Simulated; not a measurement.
Take ZrO$_{2}$ in the fluorite structure (space group Fm-3m, No. 225; a = 5.116 Å) as the base. Axes: x, y, z lie along the cube axes.

Now apply this change: biaxial strain +1.56 %, plane normal [110], relaxed out of plane (Cartesian); in-plane vectors clamped, the third vector and the atoms free.

Levels (PAW): PBE (420 eV, scalar-relativistic without spin-orbit coupling); r2SCAN (500 eV, without spin-orbit coupling); HSE06 (420 eV, scalar-relativistic without spin-orbit coupling); PBE+SOC (420 eV, noncollinear with spin-orbit coupling).

One geometry, relaxed with PBE, under each level:

| level | band gap | lowest conduction level above the VBM at special points | pressure |
|---|---|---|---|
| PBE | 3.15 eV | Γ 3.15 eV; X 3.62 eV; T 3.63 eV; R 3.74 eV | -3.78 GPa |
| r2SCAN | ? | ? | ? |
| HSE06 | 4.74 eV | Γ 4.74 eV; X 5.17 eV; T 5.19 eV | – |
| PBE+SOC | 3.15 eV | Γ 3.15 eV; X 3.62 eV; T 3.63 eV; R 3.74 eV | -3.79 GPa |

Problem. Give the withheld r2SCAN results.

Solution. 
- r2SCAN, band gap: 3.66 eV
- r2SCAN, lowest conduction level above the VBM at special points: Γ 3.66 eV; X 4.09 eV; T 4.10 eV; R 4.23 eV
- r2SCAN, pressure: -7.73 GPa

A biaxial case was relaxed in a doubled cell and then solved in the primitive one. Single points use the geometry relaxed with PBE. Their cutoffs differ, which shifts pressures a little. HSE06 was sampled on its mesh, a few special points and the semilocal edge points, so its gap is an upper bound. Differences between runs with and without spin-orbit coupling are approximate. Stability against distortions was not tested. This is not the structure that ZrO2 has at room temperature and ambient pressure. k-point labels follow each cell's own Brillouin zone.
